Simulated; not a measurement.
The parent structure is CuI in the zinc blende structure (space group F-43m, No. 216).

```yaml
crystal:
  lattice:
    - [0.00000, 2.96965, 2.96965]
    - [2.96965, 0.00000, 2.96965]
    - [2.96965, 2.96965, 0.00000]
  atoms:
    - { symbol: I, position: [0.75000, 0.75000, 0.75000] }
    - { symbol: Cu, position: [0.00000, 0.00000, 0.00000] }
```

Cartesian axes are those of the cell as printed.

Calculations: plane-wave PAW DFT at the PBEsol level (unnamed code 420 eV), no spin-orbit coupling.

Before the change:

* **Valence-band top at Γ**: 0.00, 0.00, 0.00 eV
* **Shortest interatomic distance**: 2.572 Å
* **Gap character**: direct at Γ

One thing is altered: a pure shear with ε_xz = ε_zx = -0.0327, atoms relaxed at fixed cell.

Problem. What happens to the valence-band top at Γ?

Solution. The valence-band top at Γ (three highest levels, from the VBM) becomes 0.00, -0.08, -0.11 eV (base: 0.00, 0.00, 0.00 eV).

Problem. What happens to the shortest interatomic distance?

Solution. The shortest interatomic distance falls by 0.002 Å (2.572 Å → 2.570 Å).

Problem. How does this affect the gap character?

Solution. The gap character stays direct at Γ.

Spin-orbit coupling, missing from the scalar runs, can matter with I. The cells carry an imposed strain or load. No phonon test of stability was made. All final runs are without spin polarisation. k-point labels follow each cell's own Brillouin zone.
